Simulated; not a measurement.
**O on the 1x1 (111) surface of rock-salt TiN (cut with top plane N), one in a 2x1 cell, started at the site 'hollow N-N-N-Ti-Ti-Ti over N at depth 2.3 Å'**

Host crystal: rock-salt TiN, a metal or without a clear band gap (PBE).

The numbers are results of PBE (plane waves to 420 eV, PAW), not measurements.

Set-up: 15 atoms, 6.9 Å thick at the start under the adsorbate (thin: gaps and levels are the slab's own); mesh 5x10x1; 0.1 eV smearing; dipole correction on; 6 atoms held, the rest relaxed; held to the start's symmetry, so lower structures may exist; no spin, no spin-orbit, no U, no dispersion correction. At the end it is bonded to N + 2 Ti. In PBE this state lies 0.44 eV over the lowest of the starts that converged ('bridge N (span 1.7 Å)', where the adsorbate paired with a surface N atom).

```yaml
energy of the end state, in which the adsorbate paired with a surface N atom, against ½ O2(g): 0.23 eV
work_function_of_the_top_face: 6.71 eV
change_of_the_step_from_the_bottom_to_the_top_vacuum_level_against_the_clean_slab: -0.080 eV
energy_released_by_relaxation: 3.87 eV
height of the binding atom over the mean of the host atoms within 0.3 Å of the top one: 0.958 Å
largest_move_of_a_host_atom: 0.22 Å
note: in the relaxation the adsorbate left its starting site by 0.9 Å
cost: about 11 core-minutes (a rough figure)
```

A negative adsorption energy means that the adsorbate is more stable on the surface than in its reference.
